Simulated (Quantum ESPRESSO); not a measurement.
A self-consistent single point of MnF2 (P4_2/mnm, 6 atoms in the cell) with Quantum ESPRESSO

Level of theory: PBEsol+U, PseudoDojo standard norm-conserving (PBESOL) pseudopotentials (plane waves; Quantum ESPRESSO).

The input file:

```fortran
&CONTROL
 calculation = 'scf'
 prefix = 'MnF2'
 outdir = './out'
 pseudo_dir = './'
 tprnfor = .true.
 tstress = .true.
/
&SYSTEM
 ibrav = 0
 nat = 6
 ntyp = 2
 ecutwfc = 100
 occupations = 'smearing'
 smearing = 'gauss'
 degauss = 0.0036749
 nspin = 2
 starting_magnetization(1) = 0.267
/
&ELECTRONS
 conv_thr = 1.0d-9
 mixing_beta = 0.5
/
ATOMIC_SPECIES
Mn    54.9380  Mn.upf
F     18.9984  F.upf
ATOMIC_POSITIONS {crystal}
Mn    0.5000000000    0.5000000000    0.5000000000
Mn    0.0000000000    0.0000000000    0.0000000000
F     0.6951700000    0.6951700000    0.0000000000
F     0.3048300000    0.3048300000    0.0000000000
F     0.8048300000    0.1951700000    0.5000000000
F     0.1951700000    0.8048300000    0.5000000000
K_POINTS {automatic}
5 5 7  0 0 0
CELL_PARAMETERS {angstrom}
   4.8730600000     0.0000000000     0.0000000000
   0.0000000000     4.8730600000     0.0000000000
   0.0000000000     0.0000000000     3.3104300000
HUBBARD {atomic}
U Mn-3d 3.9
```

Output (repeated stretches shortened):

```
     Message from routine setup:
     using ibrav=0 with symmetry is DISCOURAGED, use correct ibrav instead
     G-vector sticks info
     --------------------
     sticks:   dense  smooth     PW     G-vecs:    dense   smooth      PW
     Sum        2709    2709    749                71731    71731   10601

     bravais-lattice index     =            0
     lattice parameter (alat)  =       9.2087  a.u.
     unit-cell volume          =     530.4989 (a.u.)^3
     number of atoms/cell      =            6
     number of atomic types    =            2
     number of electrons       =        58.00
     number of Kohn-Sham states=           35
     kinetic-energy cutoff     =     100.0000  Ry
     charge density cutoff     =     400.0000  Ry
     scf convergence threshold =      1.0E-09
     mixing beta               =       0.5000
     number of iterations used =            8  plain     mixing
     Exchange-correlation= PBESOL
                           (   1   4  10   8   0   0   0)
     Hubbard projectors: atomic
     Hubbard parameters of DFT+U (Dudarev formulation) in eV:
     U(Mn-3d) =  3.9000

     crystal axes: (cart. coord. in units of alat)
               a(1) = (   1.000000   0.000000   0.000000 )
               a(2) = (   0.000000   1.000000   0.000000 )
               a(3) = (   0.000000   0.000000   0.679333 )

     reciprocal axes: (cart. coord. in units 2 pi/alat)
               b(1) = (  1.000000  0.000000  0.000000 )
               b(2) = (  0.000000  1.000000  0.000000 )
               b(3) = (  0.000000  0.000000  1.472032 )

     ./Mn.upf
     Pseudo is Norm-conserving + core correction, Zval = 15.0
     Using radial grid of 1448 points,  6 beta functions with:

     ./F.upf
     Pseudo is Norm-conserving + core correction, Zval =  7.0
     Using radial grid of  832 points,  5 beta functions with:

     atomic species   valence    mass     pseudopotential
   [... lines left out ...]
        k(    2) = (   0.0000000   0.0000000   0.2102903), wk =   0.0114286
        k(    3) = (   0.0000000   0.0000000   0.4205807), wk =   0.0114286
   [... 21 lines left out ...]

     Dense  grid:    71731 G-vectors     FFT dimensions: (  60,  60,  40)

     Initial potential from superposition of free atoms

     starting charge      57.9990, renormalised to      58.0000

     STARTING HUBBARD OCCUPATIONS:

     =================== HUBBARD OCCUPATIONS ===================
     ------------------------ ATOM    1 ------------------------
     Tr[ns(  1)] (up, down, total) =   5.00000  0.00000  5.00000
     Atomic magnetic moment for atom   1 =   5.00000
     SPIN  1
     eigenvalues:
       1.000  1.000  1.000  1.000  1.000
     SPIN  2
     eigenvalues:
       0.000  0.000  0.000  0.000  0.000
     ------------------------ ATOM    2 ------------------------
     Tr[ns(  2)] (up, down, total) =   5.00000  0.00000  5.00000
     Atomic magnetic moment for atom   2 =   5.00000
     SPIN  1
     eigenvalues:
       1.000  1.000  1.000  1.000  1.000
     SPIN  2
     eigenvalues:
       0.000  0.000  0.000  0.000  0.000

     Number of occupied Hubbard levels =   10.0000

     Atomic wfc used for Hubbard projectors are NOT orthogonalized
     Self-consistent Calculation

     iteration #  1     ecut=   100.00 Ry     beta= 0.50
     Davidson diagonalization with overlap
     ethr =  1.00E-02,  avg # of iterations =  2.3

     =================== HUBBARD OCCUPATIONS ===================
     ------------------------ ATOM    1 ------------------------
     Tr[ns(  1)] (up, down, total) =   4.99335  0.30621  5.29956
     Atomic magnetic moment for atom   1 =   4.68713
     SPIN  1
     eigenvalues:
       0.997  0.998  0.999  0.999  1.000
     SPIN  2
     eigenvalues:
       0.029  0.030  0.035  0.102  0.111
     ------------------------ ATOM    2 ------------------------
     Tr[ns(  2)] (up, down, total) =   4.99335  0.30621  5.29956
     Atomic magnetic moment for atom   2 =   4.68713
     SPIN  1
     eigenvalues:
       0.997  0.998  0.999  0.999  1.000
     SPIN  2
     eigenvalues:
       0.029  0.030  0.035  0.102  0.111

     Number of occupied Hubbard levels =   10.5991

     total energy              =    -631.61512417 Ry
     estimated scf accuracy    <       0.64549116 Ry

   [... lines left out ...]
     absolute magnetization    =    10.00 Bohr mag/cell

   [... 5 blocks of this kind left out ...]

     iteration #  9     ecut=   100.00 Ry     beta= 0.50
     Davidson diagonalization with overlap
     ethr =  5.61E-10,  avg # of iterations =  2.0

     total energy              =    -631.82580828 Ry
     estimated scf accuracy    <          3.8E-09 Ry

     total magnetization       =    10.00 Bohr mag/cell
     absolute magnetization    =    10.00 Bohr mag/cell

     iteration # 10     ecut=   100.00 Ry     beta= 0.50
     Davidson diagonalization with overlap
     ethr =  6.62E-12,  avg # of iterations =  2.0

     Magnetic moment per site  (integrated on atomic sphere of radius R)
     atom   1 (R=0.178)  charge= 12.3184  magn=  4.2390
     atom   2 (R=0.178)  charge= 12.3184  magn=  4.2390
     atom   3 (R=0.178)  charge=  6.7091  magn=  0.0625
     atom   4 (R=0.178)  charge=  6.7091  magn=  0.0625
     atom   5 (R=0.178)  charge=  6.7091  magn=  0.0625
     atom   6 (R=0.178)  charge=  6.7091  magn=  0.0625
     End of self-consistent calculation

     =================== HUBBARD OCCUPATIONS ===================
     ------------------------ ATOM    1 ------------------------
     Tr[ns(  1)] (up, down, total) =   4.99150  0.36858  5.36008
     Atomic magnetic moment for atom   1 =   4.62292
     SPIN  1
     eigenvalues:
       0.997  0.997  0.999  0.999  0.999
     SPIN  2
     eigenvalues:
       0.035  0.038  0.043  0.121  0.131
     ------------------------ ATOM    2 ------------------------
     Tr[ns(  2)] (up, down, total) =   4.99150  0.36858  5.36008
     Atomic magnetic moment for atom   2 =   4.62292
     SPIN  1
     eigenvalues:
       0.997  0.997  0.999  0.999  0.999
     SPIN  2
     eigenvalues:
       0.035  0.038  0.043  0.121  0.131

     Number of occupied Hubbard levels =   10.7202

 ------ SPIN UP ------------

          k = 0.0000 0.0000 0.0000 (  8963 PWs)   bands (ev):

   -73.9288 -73.9282 -43.0082 -43.0082 -42.9544 -42.9544 -42.9499 -42.9480
   -17.1390 -16.8302 -16.5361 -16.5361  -1.5073  -1.2232  -0.3797  -0.2321
    -0.2321   1.1652   1.1823   1.1823   2.1339   2.5675   2.5852   2.5852
     2.6683   2.7854   2.7854   2.8355   2.9328   3.5005   4.2570   5.4728
     5.4728   6.1035   8.2576

          k = 0.0000 0.0000 0.2103 (  8932 PWs)   bands (ev):

   -73.9279 -73.9278 -43.0076 -43.0076 -42.9544 -42.9543 -42.9543 -42.9523
   -17.0867 -16.8082 -16.5701 -16.5701  -1.3202  -1.1082  -0.2309  -0.2309
    -0.2219   0.8075   1.3183   1.3183   1.5632   2.0436   2.0436   2.6626
     2.8258   2.8311   2.8477   3.2407   3.2407   3.7794   4.1802   5.2393
     5.2393   5.9436   8.8308

   [... 22 blocks of this kind left out ...]

 ------ SPIN DOWN ----------

          k = 0.0000 0.0000 0.0000 (  8963 PWs)   bands (ev):

   -69.2408 -69.2393 -38.0647 -38.0647 -38.0009 -38.0009 -37.9934 -37.9907
   -16.9812 -16.4093 -16.4093 -16.3260  -0.3680   0.9676   1.2048   1.3729
     1.4009   1.4009   1.6343   1.6343   2.2859   2.6970   2.6970   3.0095
     9.1971  10.5968  10.8717  11.0342  11.0342  11.0452  11.1677  11.4544
    11.9129  11.9129  12.3116

   [... lines left out ...]
     the Fermi energy is     6.6785 ev
!    total energy              =    -631.82580828 Ry
   [... lines left out ...]

     The total energy is F=E-TS. E is the sum of the following terms:
     one-electron contribution =    -356.24659185 Ry
     hartree contribution      =     205.03454781 Ry
     xc contribution           =    -116.42253348 Ry
     ewald contribution        =    -364.28886237 Ry
     Hubbard energy            =       0.09763161 Ry

     total magnetization       =    10.00 Bohr mag/cell
     absolute magnetization    =    10.00 Bohr mag/cell

     convergence has been achieved in  10 iterations

     Forces acting on atoms (cartesian axes, Ry/au):

     atom    1 type  1   force =     0.00000000    0.00000000    0.00000000
     atom    2 type  1   force =     0.00000000    0.00000000    0.00000000
     atom    3 type  2   force =    -0.00024062   -0.00024062    0.00000000
     atom    4 type  2   force =     0.00024062    0.00024062    0.00000000
     atom    5 type  2   force =     0.00024062   -0.00024062    0.00000000
     atom    6 type  2   force =    -0.00024062    0.00024062    0.00000000

     Total force =     0.000681     Total SCF correction =     0.000009

          total   stress  (Ry/bohr**3)                   (kbar)     P=       29.80
   0.00018831   0.00000000   0.00000000           27.70        0.00        0.00
   0.00000000   0.00018831   0.00000000            0.00       27.70        0.00
   0.00000000   0.00000000   0.00023117            0.00        0.00       34.01

   JOB DONE.
```

The run converged in 10 iterations.

The starting cell comes from a database of computed structures (which also holds hypothetical and non-ambient phases and stackings), without a prior relaxation at this level. The magnetic order is ferromagnetic, as set by the one starting moment shared by both Mn atoms (10 μB per cell). Rutile MnF2 is an antiferromagnet in its ground state, with the corner and body-centre Mn moments opposed, so this energy and these bands aren't those of the ground state. The antiferromagnetic order needs two Mn species with opposite starting moments. With U or open f shells several self-consistent states can exist.

Cost on one core of a shared machine: roughly 80 s.
